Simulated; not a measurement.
## Response to strain and stress in SnO

The parent structure is SnO in the litharge type structure (space group P4/nmm, No. 129; a = 3.837 Å, c = 4.759 Å). Axes: x, y, z lie along a, b, c of the conventional cell.

Atoms relax in every strained cell; under biaxial strain the out-of-plane vector relaxes, under stress the whole cell.

Computed with PBE-D3(BJ), spin-orbit coupling left out.

Q: Only one of these changes the space group of the base. Which?
(A) biaxial strain +1.21 %, plane normal [001]
(B) uniaxial strain ε_yy = +4.26 %
(C) biaxial strain +1.80 %, plane normal [001]

A: B, uniaxial strain ε_yy = +4.26 %. Computed: biaxial strain +1.80 %, plane normal [001]: P4/nmm (No. 129); biaxial strain +1.21 %, plane normal [001]: P4/nmm (No. 129); uniaxial strain ε_yy = +4.26 %: Pmmn (No. 59)

No symmetry-breaking start was tried, so stability is untested.
